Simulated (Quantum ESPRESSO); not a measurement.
A relaxation of the atoms of a sheet of W₂C (3 atoms in the cell) with Quantum ESPRESSO.

Method: PBE, SSSP 1.1.2 efficiency (PBE) pseudopotentials (plane waves; Quantum ESPRESSO 7.5).

Input as run:

```fortran
&CONTROL
 calculation = 'relax'
 prefix = 'W2C'
 outdir = './tmp'
 pseudo_dir = './'
/
&SYSTEM
 ibrav = 0
 nat = 3
 ntyp = 2
 ecutwfc = 45
 ecutrho = 360
 occupations = 'smearing'
 smearing = 'cold'
 degauss = 0.0147
/
&ELECTRONS
 conv_thr = 1e-10
 mixing_beta = 0.3
/
&IONS
 ion_dynamics = 'damp'
/
ATOMIC_SPECIES
C     12.0110  C.pbe-n-kjpaw_psl.1.0.0.UPF
W    183.8400  W_pbe_v1.2.uspp.F.UPF
ATOMIC_POSITIONS {bohr}
C     0.009235258    0.047977766   15.605055812
W     0.048735976    3.344191708   18.015627197
W     2.827143560    1.604993944   13.267254507
K_POINTS {automatic}
12 12 1  0 0 0
CELL_PARAMETERS {angstrom}
   3.053473000     0.000000000     0.000000000
  -1.526736000     2.644385000     0.000000000
   0.000000000     0.000000000    16.541352000
```

Log, with long lists cut:

```
     Self-consistent Calculation

     iteration #  1     ecut=    45.00 Ry     beta= 0.30

     negative rho (up, down):  1.292E-01 0.000E+00

     total energy              =    -336.29673868 Ry
     estimated scf accuracy    <       0.81739554 Ry

     iteration #  2     ecut=    45.00 Ry     beta= 0.30

     negative rho (up, down):  1.307E-01 0.000E+00

     total energy              =    -336.45173303 Ry
     estimated scf accuracy    <       0.11870763 Ry

     iteration #  3     ecut=    45.00 Ry     beta= 0.30

     negative rho (up, down):  1.318E-01 0.000E+00

     total energy              =    -336.46056106 Ry
     estimated scf accuracy    <       0.04234922 Ry

   [... 10 blocks of this kind left out ...]

     iteration # 14     ecut=    45.00 Ry     beta= 0.30

     negative rho (up, down):  1.355E-01 0.000E+00

     total energy              =    -336.47013439 Ry
     estimated scf accuracy    <          2.6E-10 Ry

     iteration # 15     ecut=    45.00 Ry     beta= 0.30

     negative rho (up, down):  1.355E-01 0.000E+00
     End of self-consistent calculation

     the Fermi energy is     2.4769 ev

!    total energy              =    -336.47013439 Ry
     estimated scf accuracy    <          1.1E-11 Ry
     smearing contrib. (-TS)   =       0.00145715 Ry
     internal energy E=F+TS    =    -336.47159153 Ry

     convergence has been achieved in  15 iterations

     negative rho (up, down):  1.355E-01 0.000E+00

     Forces acting on atoms (cartesian axes, Ry/au):

     atom    1 type  1   force =    -0.00570791   -0.01896062    0.01224029
     atom    2 type  2   force =    -0.00382326    0.00503721   -0.06608645
     atom    3 type  2   force =     0.00953117    0.01392341    0.05384616

     Total force =     0.090186     Total SCF correction =     0.000015

     Damped Dynamics Calculation

     Entering Dynamics:    iteration =     1

   [... lines left out ...]
     the Fermi energy is     2.6497 ev
!    total energy              =    -336.48495617 Ry
     Total force =     0.000951     Total SCF correction =     0.000011
     Final energy =    -336.4849561694 Ry
     new unit-cell volume =    901.33529 a.u.^3 (   133.56411 Ang^3 )
   [... lines left out ...]

CELL_PARAMETERS (angstrom)
   3.053473000   0.000000000   0.000000000
  -1.526736000   2.644385000   0.000000000
   0.000000000   0.000000000  16.541352000

ATOMIC_POSITIONS (bohr)
C                0.0000751048        0.0003224301       15.6291224400
W                0.0003273699        3.3315672135       17.8150123691
W                2.8847123193        1.6652737744       13.4438027069
End final coordinates

   JOB DONE.
```

The run converged.  The full log also holds: “c_bands:  1 eigenvalues not converged”.

Summary of the result:
```
Item                                         Result
------------------------------------  -------------
Free energy E − TS                    -4578.1111 eV
Fermi level (on the code's own zero)        2.65 eV
Largest force (vector length)            0.018 eV/Å
```

The starting cell was generated: these elements placed on a structure prototype, without a prior relaxation; it need not be a known phase or ordering of this composition. Its lattice was rescaled in the plane by a random factor within 2.5 % of one. For this run, on top of that: atoms moved at random. Spin-orbit coupling is off. Spin polarisation is off.

Cost on one core of a shared machine: roughly 10 min.
